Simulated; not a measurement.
A zone-centre phonon calculation of K2S (Fm-3m, 3 atoms in the cell) with the program.

Method of the run: LDA (PW92), default PAW files made with PBE (plane waves).

```yaml
crystal:
  lattice:
    - [0.00000, 3.68648, 3.68648]
    - [3.68648, 0.00000, 3.68648]
    - [3.68648, 3.68648, 0.00000]
  atoms:
    - { symbol: K, position: [0.25000, 0.25000, 0.25000] }
    - { symbol: K, position: [0.75000, 0.75000, 0.75000] }
    - { symbol: S, position: [0.00000, 0.00000, 0.00000] }
```

Reference input (self-consistent single point, DFT, LDA (PW92), plane waves, default PAW files made with PBE): basis.ecutwfc = 30.9 Ry; kpoints.mp_grid.grid = 6 6 6; hamiltonian.xc = lda; hamiltonian.pseudopotentials = {kind: paw} (the program's default PAW files); scf.occupations.method = fermi_dirac; scf.occupations.width = 0.0015 Ry. This run's input differs from it in these lines:

Input:
```diff
@@ -14,3 +14,3 @@
   mp_grid:
-    grid: [6, 6, 6]
+    grid: [9, 9, 9]
 hamiltonian:
@@ -21,8 +21,7 @@
   occupations:
-    method: fermi_dirac
-    width: 0.0015 Ry
-output:
-  forces: true
-  eigenvalues: true
-  stress: true
+    method: fixed
+phonons:
+  method: dfpt
+  dielectric: true
+  rigid_motions: translations
```

Log, with long lists cut:

```
SCF iter   1: F=—  HF=-3865.417995 eV  |F-HF|=—  |Δ(HF+E_count)|=         —  Δρ=5.34e-3  dr2=3.00e-2  ethr=1.77e-3  ⟨swp⟩=4.9  Hψ=9229  notcnv=0  defer=219
all-band conjugate gradients solve this SCF's bands
preconditioner: auto → none
SCF iter   2: F=—  HF=-3865.408995 eV  |F-HF|=—  |Δ(HF+E_count)|=   9.00e-3  Δρ=2.67e-3  dr2=4.13e-3  ethr=1.25e-4  ⟨swp⟩=2.3  Hψ=3846  notcnv=0  defer=243
SCF iter   3: F=—  HF=-3865.407793 eV  |F-HF|=—  |Δ(HF+E_count)|=   1.20e-3  Δρ=1.22e-3  dr2=1.05e-3  ethr=1.72e-5  ⟨swp⟩=2.0  Hψ=2757  notcnv=0  defer=243
SCF iter   4: F=—  HF=-3865.407489 eV  |F-HF|=—  |Δ(HF+E_count)|=   3.04e-4  Δρ=1.53e-4  dr2=1.35e-5  ethr=4.37e-6  ⟨swp⟩=2.0  Hψ=2367  notcnv=0  defer=224
SCF iter   5: F=—  HF=-3865.407485 eV  |F-HF|=—  |Δ(HF+E_count)|=   4.15e-6  Δρ=1.79e-5  dr2=1.71e-7  ethr=5.61e-8  ⟨swp⟩=2.0  Hψ=2505  notcnv=0  defer=22
SCF iter   6: F=—  HF=-3865.407485 eV  |F-HF|=—  |Δ(HF+E_count)|=   2.68e-7  Δρ=2.30e-6  dr2=5.48e-9  ethr=7.13e-10  ⟨swp⟩=2.8  Hψ=3476  notcnv=0  defer=4
SCF iter   7: F=-3865.407485 eV  HF=-3865.407485 eV  |F-HF|=3.32e-11  |Δ(HF+E_count)|=   1.22e-9  Δρ=2.41e-7  dr2=5.46e-11  ethr=1.00e-12  ⟨swp⟩=6.8  Hψ=14033  notcnv=0
SCF 1 converged in 7 iterations: F = -3865.407485 eV  dr2 = 5.46e-11
DFPT response loops at Γ: preconditioner auto → none (the input reference at scf.mixing.eps_inf says where Resta's filter doesn't serve); β = 0.50 …
── the response to a field inside a basis, on 10×10×10 k-points: an SCF that follows is theirs, and a resumed run solves both again ──
Crystal: 3 atoms, lattice volume = 100.199 Å³
Bands: 13, of which v1, the nominal top of the filled ones, is band 12 counted from 1 (11 counted from 0)
k-points: 110 of 1000 (irreducible under 12 space group operations)
Initial density: handed on by an earlier stage of this run
Initial wavefunctions: pseudopotential atomic-orbital guess (no wavefunctions were taken with the density)
Eigensolver: Dense (110 Hₖ)
   [... lines left out ...]
Free energy (F): -3865.407485 eV
Fermi energy:    2.389632 eV
   [... lines left out ...]
      ω (cm⁻¹)  modes    IR ((D/Å)²/amu)
        120.89      3             0.0000
        155.43      2             7.5135
        221.32      1             3.7567
  optical modes at Γ + LO–TO along q̂ = [0.0000, 0.0000, 1.0000]:
      ω (cm⁻¹)  modes    IR ((D/Å)²/amu)
        120.89      3             0.0000
        155.43      2             7.5135
        221.32      1             3.7567
```

The first SCF converged in 7 iterations; the run took 9 over its two SCFs.

Summary of the result:
Free energy E − TS (on the zero of these files): -3865.4075 eV
Top of the valence band (on the code's own zero): 2.39 eV
Gap on the k-point mesh: 2.14 eV
Zone-centre frequencies (cm⁻¹; negative means imaginary): 0, 0, 0, 121, 121, 121, 155, 155, 155
ε∞, from the field response solved on 10×10×10 k-points (xx, yy, zz): 3.22, 3.22, 3.22
Born charges from the same field response (mean of the diagonal, e): K 0.96, K 0.96, S -1.92

The starting cell has typed, rounded lattice constants, without a prior relaxation at this level. Its lattice was rescaled by up to half a per cent. The frequencies listed for the zone centre hold no LO-TO term.

Cost on one core of a shared machine: roughly 2 min.
